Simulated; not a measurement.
Worked example: self-consistent single point of CdCu2SnTe4 (I-42m, 8 atoms in the cell) in the unnamed code.

Method: PBEsol-D3BJ, PAW files made with PBE (plane waves; the unnamed code).

```
CdCu2SnTe4
1.0
   -3.19927     3.19927     6.37572
    3.19927    -3.19927     6.37572
    3.19927     3.19927    -6.37572
Cd Cu Sn Te
1 2 1 4
Direct
  0.00000   0.00000   0.00000
  0.75000   0.25000   0.50000
  0.25000   0.75000   0.50000
  0.50000   0.50000   0.00000
  0.89042   0.39390   0.00000
  0.60610   0.60610   0.49652
  0.39390   0.89042   0.00000
  0.10958   0.10958   0.50348
```

Reference input (self-consistent single point, DFT, LDA (PW92), plane waves, PAW files made with PBE): kpoints.mp_grid.grid = 5 5 5; hamiltonian.xc = lda; hamiltonian.pseudopotentials = {kind: paw} (the program's default PAW files); scf.occupations.method = gaussian; scf.occupations.width = 0.0147 Ry. This run's input differs from it in these lines:

Unnamed-code input:
```diff
@@ -17,3 +17,4 @@
 hamiltonian:
-  xc: lda
+  xc: pbesol
+  dispersion: d3bj
   pseudopotentials: { paw: { folder: ./paw }, kind: paw }
```

Log, with long lists cut:

```
SCF iter   1: F=—  HF=-54922.379129 eV  |F-HF|=—  |Δ(HF+E_count)|=         —  Δρ=5.43e-2  dr2=5.50e0  ethr=3.10e-3  ⟨swp⟩=8.4  Hψ=6092  notcnv=0
all-band conjugate gradients solve this SCF's bands
preconditioner: auto → LDOS
SCF iter   2: F=—  HF=-54922.699392 eV  |F-HF|=—  |Δ(HF+E_count)|=   3.20e-1  Δρ=4.58e-2  dr2=3.56e0  ethr=3.10e-3  ⟨swp⟩=3.1  Hψ=3201  notcnv=0  defer=111
   [... lines left out ...]
SCF iter   8: F=—  HF=-54921.510516 eV  |F-HF|=—  |Δ(HF+E_count)|=   1.84e-5  Δρ=8.24e-5  dr2=1.73e-5  ethr=6.59e-8  ⟨swp⟩=2.0  Hψ=1939  notcnv=0  defer=108
SCF iter   9: F=—  HF=-54921.510527 eV  |F-HF|=—  |Δ(HF+E_count)|=   1.09e-5  Δρ=3.17e-5  dr2=2.58e-6  ethr=1.27e-8  ⟨swp⟩=2.0  Hψ=2018  notcnv=0  defer=108
SCF iter  10: F=—  HF=-54921.510529 eV  |F-HF|=—  |Δ(HF+E_count)|=   1.53e-6  Δρ=1.29e-5  dr2=3.85e-7  ethr=1.89e-9  ⟨swp⟩=2.0  Hψ=2003  notcnv=0  defer=108
SCF iter  11: F=-54921.510529 eV  HF=-54921.510529 eV  |F-HF|=8.84e-9  |Δ(HF+E_count)|=   1.81e-7  Δρ=1.90e-6  dr2=1.81e-8  ethr=7.35e-11  ⟨swp⟩=14.3  Hψ=7883  notcnv=0
SCF 1 converged in 11 iterations: F = -54921.510529 eV  dr2 = 1.81e-8
Free energy (F): -54921.510529 eV
Internal energy: -54921.492975 eV  (E = F + TS)
E sigma→0 (E₀):  -54921.501752 eV
Entropy (-TS):   -0.017554 eV (-2.194 meV/atom)
Fermi energy:    7.200009 eV
--- Forces (eV/Å), atoms counted from 1 ---
  atom   1  Cd     0.00000000    -0.00000000     0.00000000
  atom   2  Cu     0.00000000    -0.00000000     0.00000000
  atom   3  Cu     0.00000000    -0.00000000    -0.00000000
  atom   4  Sn     0.00000000    -0.00000000     0.00000000
  atom   5  Te    -0.00700823     0.00700823     0.03079594
  atom   6  Te     0.00700823     0.00700823    -0.03079594
  atom   7  Te     0.00700823    -0.00700823     0.03079594
  atom   8  Te    -0.00700823    -0.00700823    -0.03079594
--- Stress (GPa, compression-positive) ---
       -5.585245      -0.000000       0.000000
       -0.000000      -5.585245       0.000000
        0.000000       0.000000      -5.729976
  P = ⅓ Tr σ = -5.6335 GPa (-56.335 kbar)
  The stress holds the Pulay correction. Without it, at fixed plane waves, as pw.x and ABINIT print it: P = -5.6668 GPa
```

The run converged in 11 iterations. Against the reference run the pressure goes from -5.45 to -5.63 GPa and the largest force goes from 0.056 to 0.032 eV/Å.

The starting cell comes from a database of computed structures (which also holds hypothetical and non-ambient phases and stackings), without a prior relaxation at this level. Its lattice was rescaled by a random factor within 2.5 % of one. Spin-orbit coupling is off. Spin polarisation is off. With a pressure of about -6 GPa the cell is away from its equilibrium volume at this level. The unnamed code's pressure includes its estimate of the finite-basis (Pulay) stress. The run gives no clean gap (levels at the Fermi energy touch, overlap or are partly filled at this smearing), which alone does not show that the compound is a metal.

Cost on one core of a shared machine: roughly 30 s.
